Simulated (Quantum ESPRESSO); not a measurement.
Output of a Quantum ESPRESSO run (abridged):

```
     G-vector sticks info
     --------------------
     sticks:   dense  smooth     PW     G-vecs:    dense   smooth      PW
     Sum        1161     577    177                29711    10443    1791

     bravais-lattice index     =            1
     lattice parameter (alat)  =       6.0380  a.u.
     unit-cell volume          =     220.1350 (a.u.)^3
     number of atoms/cell      =            2
     number of atomic types    =            2
     number of electrons       =        28.00
     number of Kohn-Sham states=           18
     kinetic-energy cutoff     =      50.0000  Ry
     charge density cutoff     =     400.0000  Ry
     scf convergence threshold =      1.0E-11
     mixing beta               =       0.3000
     number of iterations used =            8  plain     mixing
     Exchange-correlation=  SLA  PZ   NOGX NOGC
                           (   1   1   0   0   0   0   0)

     crystal axes: (cart. coord. in units of alat)
               a(1) = (   1.000000   0.000000   0.000000 )
               a(2) = (   0.000000   1.000000   0.000000 )
               a(3) = (   0.000000   0.000000   1.000000 )

     reciprocal axes: (cart. coord. in units 2 pi/alat)
               b(1) = (  1.000000  0.000000  0.000000 )
               b(2) = (  0.000000  1.000000  0.000000 )
               b(3) = (  0.000000  0.000000  1.000000 )

     ./ti_lda_v1.4.uspp.F.UPF
     Pseudo is Ultrasoft + core correction, Zval = 12.0
     Using radial grid of  851 points,  6 beta functions with:
     Q(r) pseudized with  6 coefficients,  rinner =    1.000   1.000   1.000
                                                       1.000   1.000

     ./pt_lda_v1.4.uspp.F.UPF
     Pseudo is Ultrasoft + core correction, Zval = 16.0
     Using radial grid of  985 points,  6 beta functions with:
     Q(r) pseudized with  8 coefficients,  rinner =    1.300   1.300   1.300
                                                       1.300   1.300

     atomic species   valence    mass     pseudopotential
     Ti               12.00    47.86700     Ti( 1.00)
     Pt               16.00   195.08400     Pt( 1.00)

     48 Sym. Ops., with inversion, found

   Cartesian axes

     site n.     atom                  positions (alat units)
         1        Ti     tau(   1) = (   0.5000000   0.5000000   0.5000000  )
         2        Pt     tau(   2) = (   0.0000000   0.0000000   0.0000000  )

     number of k points=    20  Fermi-Dirac smearing, width (Ry)=  0.0073
                       cart. coord. in units 2pi/alat
        k(    1) = (   0.0000000   0.0000000   0.0000000), wk =   0.0058309
        k(    2) = (   0.0000000   0.0000000   0.1428571), wk =   0.0349854
        k(    3) = (   0.0000000   0.0000000   0.2857143), wk =   0.0349854
   [... 17 lines left out ...]

     Dense  grid:    29711 G-vectors     FFT dimensions: (  40,  40,  40)

     Smooth grid:    10443 G-vectors     FFT dimensions: (  27,  27,  27)

     Initial potential from superposition of free atoms

     starting charge      26.5000, renormalised to      28.0000

     negative rho (up, down):  1.933E-01 0.000E+00

     Self-consistent Calculation

     iteration #  1     ecut=    50.00 Ry     beta= 0.30
     Davidson diagonalization with overlap
     ethr =  1.00E-02,  avg # of iterations =  2.0

     negative rho (up, down):  1.767E-01 0.000E+00

     total energy              =    -325.22260403 Ry
     estimated scf accuracy    <      14.14203111 Ry

     iteration #  2     ecut=    50.00 Ry     beta= 0.30
     Davidson diagonalization with overlap
     ethr =  1.00E-02,  avg # of iterations =  4.0

     negative rho (up, down):  1.785E-01 0.000E+00

     total energy              =    -330.41055177 Ry
     estimated scf accuracy    <       5.83174733 Ry

     iteration #  3     ecut=    50.00 Ry     beta= 0.30
     Davidson diagonalization with overlap
     ethr =  1.00E-02,  avg # of iterations =  1.8

     negative rho (up, down):  1.772E-01 0.000E+00

     total energy              =    -329.58868980 Ry
     estimated scf accuracy    <       2.03835703 Ry

   [... 19 blocks of this kind left out ...]

     iteration # 23     ecut=    50.00 Ry     beta= 0.30
     Davidson diagonalization with overlap
     ethr =  6.94E-13,  avg # of iterations =  2.2

     negative rho (up, down):  1.732E-01 0.000E+00

     total energy              =    -330.15765834 Ry
     estimated scf accuracy    <          5.3E-11 Ry

     iteration # 24     ecut=    50.00 Ry     beta= 0.30
     Davidson diagonalization with overlap
     ethr =  1.88E-13,  avg # of iterations =  2.2

     negative rho (up, down):  1.732E-01 0.000E+00

     End of self-consistent calculation

          k = 0.0000 0.0000 0.0000 (  1357 PWs)   bands (ev):

   -39.4763 -35.4421 -35.4421 -35.4421 -15.9391 -15.9391 -15.9391   8.9815
    12.0586  12.0586  14.6297  14.6297  14.6297  18.1770  18.1770  19.7483
    19.7483  19.7483

          k = 0.0000 0.0000 0.1429 (  1321 PWs)   bands (ev):

   -39.4746 -35.4498 -35.4412 -35.4412 -15.9703 -15.9379 -15.9379   9.3603
    12.2061  12.2989  14.5523  14.5523  14.7197  17.9072  18.2576  19.2050
    19.2050  19.5982

   [... 18 blocks of this kind left out ...]

     the Fermi energy is    17.5361 ev

!    total energy              =    -330.15765834 Ry
     estimated scf accuracy    <          6.6E-12 Ry
     smearing contrib. (-TS)   =      -0.00619329 Ry
     internal energy E=F+TS    =    -330.15146505 Ry

     The total energy is F=E-TS. E is the sum of the following terms:
     one-electron contribution =     -67.21048481 Ry
     hartree contribution      =      50.59370584 Ry
     xc contribution           =     -74.57284999 Ry
     ewald contribution        =    -238.96183609 Ry

     convergence has been achieved in  24 iterations

     negative rho (up, down):  1.732E-01 0.000E+00

     Forces acting on atoms (cartesian axes, Ry/au):

     atom    1 type  1   force =     0.00000000    0.00000000    0.00000000
     atom    2 type  2   force =     0.00000000    0.00000000    0.00000000

     Total force =     0.000000     Total SCF correction =     0.000000

     negative rho (up, down):  1.732E-01 0.000E+00
          total   stress  (Ry/bohr**3)                   (kbar)     P=     -138.74
  -0.00094310   0.00000000   0.00000000         -138.74        0.00        0.00
   0.00000000  -0.00094310   0.00000000            0.00     -138.74        0.00
   0.00000000   0.00000000  -0.00094310            0.00        0.00     -138.74

   JOB DONE.
```

Reconstruct the input of this run.

Other spellings and defaults could give the same log, and not every line can be read from it. The input that was run (DFT, LDA (PZ), plane waves, GBRV 1.5 ultrasoft (LDA) pseudopotentials):

```fortran
&CONTROL
    calculation = 'scf'
    prefix = 'scf'
    outdir = './tmp/'
    pseudo_dir = './'
    tprnfor = .true.
    tstress = .true.
/
&SYSTEM
    ibrav = 1
    A = 3.195196000
    nat = 2
    ntyp = 2
    ecutwfc = 50
    ecutrho = 400
    occupations = 'smearing'
    smearing = 'fd'
    degauss = 0.0073499
/
&ELECTRONS
    conv_thr = 1.0e-11
    mixing_beta = 0.3
/
ATOMIC_SPECIES
Ti    47.8670  ti_lda_v1.4.uspp.F.UPF
Pt   195.0840  pt_lda_v1.4.uspp.F.UPF
ATOMIC_POSITIONS {angstrom}
Ti    1.597598000    1.597598000    1.597598000
Pt    0.000000000    0.000000000    0.000000000
K_POINTS {automatic}
7 7 7  0 0 0
```

The starting cell comes from a database of computed structures (which also holds hypothetical and non-ambient phases and stackings), without a prior relaxation at this level. Its lattice was rescaled by up to half a per cent. Spin polarisation is off. With a pressure of about -14 GPa the cell is away from its equilibrium volume at this level.
